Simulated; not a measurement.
# Short convergence ladders for a (100) slab of FeS2 (cut from a parent of space group no. 58; 12 atoms in the cell)

```
CELL_PARAMETERS angstrom
      5.38034     0.00000     0.00000
      0.00000     3.36757     0.00000
      0.00000     0.00000    22.38711
ATOMIC_POSITIONS crystal
  Fe 0.50000 0.50000 0.35218
  Fe 0.00000 0.00000 0.45072
  S  0.87818 0.50000 0.31268
  S  0.12182 0.50000 0.39168
  S  0.62182 0.00000 0.41123
  S  0.37818 0.00000 0.49022
  Fe 0.50000 0.50000 0.54927
  Fe 0.00000 0.00000 0.64782
  S  0.87818 0.50000 0.50977
  S  0.12182 0.50000 0.58877
  S  0.62182 0.00000 0.60832
  S  0.37818 0.00000 0.68732
```

Base method: PBE (plane waves, PAW).

Base settings: basis.ecutwfc = 420 eV; kpoints.mp_grid.grid = 2 5 1; hamiltonian.xc = pbe; hamiltonian.pseudopotentials = {kind: paw} (the program's default PAW files); scf.occupations.method = fermi_dirac; scf.occupations.width = 0.05 eV.

The count of work is k-points × plane waves × bands × iterations; it is no time. 

**The vacuum**

The mesh stays at the base's, so the ladder's end is converged at best in this setting alone.

Only quantities that move along the ladder and can be compared are tabulated.

```csv
vacuum between outermost atoms (Å),free energy less the last step's (meV/atom),largest difference of a force vector from the last step's (eV/Å),count of work / last
3.0,-13.02,0.160,0.30
4.0,-3.35,0.035,0.32
5.0,-1.02,0.010,0.35
6.0,-0.30,0.003,0.37
7.0,-0.09,0.001,0.40
8.0,-0.03,0.000,0.43
10.0,-0.01,0.000,0.48
12.0,-0.01,0.000,0.53
14.0,0.00,0.000,0.58
17.0,0.00,0.000,0.66
20.0,0.00,0.000,0.74
25.0,0.00,0.000,0.87
30.0,0.00,0.000,1.0
```

Smallest vacuum between outermost atoms (Å) that holds the forces within 0.02 eV/Å of the last step, with all finer ones: 5.0, at 0.35 of the last step's count of work; the step before is off by 0.035 eV/Å.

Smallest vacuum between outermost atoms (Å) that holds the free energy within 0.5 meV/atom of the last step, with all finer ones: 6.0, at 0.37 of the last step's count of work; the step before is off by 1.0 meV/atom.

**The plane-wave cutoff**

The mesh stays at the base's, so the ladder's end is converged at best in this setting alone.

Only quantities that move along the ladder and can be compared are tabulated.

```csv
basis.ecutwfc,free energy less the last step's (meV/atom),largest difference of a force vector from the last step's (eV/Å),count of work / last
210 eV,3974.46,0.455,0.18
250 eV,1038.84,0.452,0.21
295 eV,193.88,0.133,0.25
355 eV,11.05,0.020,0.30
420 eV,1.54,0.001,0.36
505 eV,0.69,0.000,0.47
630 eV,0.19,0.000,0.65
840 eV,0.00,0.000,1.0
```

Coarsest basis.ecutwfc that holds the forces within 0.01 eV/Å of the last step, with all finer ones: 420 eV, at 0.36 of the last step's count of work; the step before is off by 0.020 eV/Å.

Coarsest basis.ecutwfc that holds the free energy within 2 meV/atom of the last step, with all finer ones: 420 eV, at 0.36 of the last step's count of work; the step before is off by 11 meV/atom.

On the base run: the starting cell comes from a database of computed structures (which also holds hypothetical and non-ambient phases and stackings), without a prior relaxation at this level. The slab is cut from that crystal, and its faces are unrelaxed. Its lattice was rescaled by up to half a per cent. Spin polarisation is off, so a magnetic state, if there is one, cannot be reached. In the base run, forces exceed 1 eV/Å. Without a gap this mesh is coarse (it stands for a supercell whose shortest in-plane vector is 11 Å).

Left out of this page: 1 run of the series outside the window shown, repeating another row's setting, or not comparable.

Keys are those of the program.
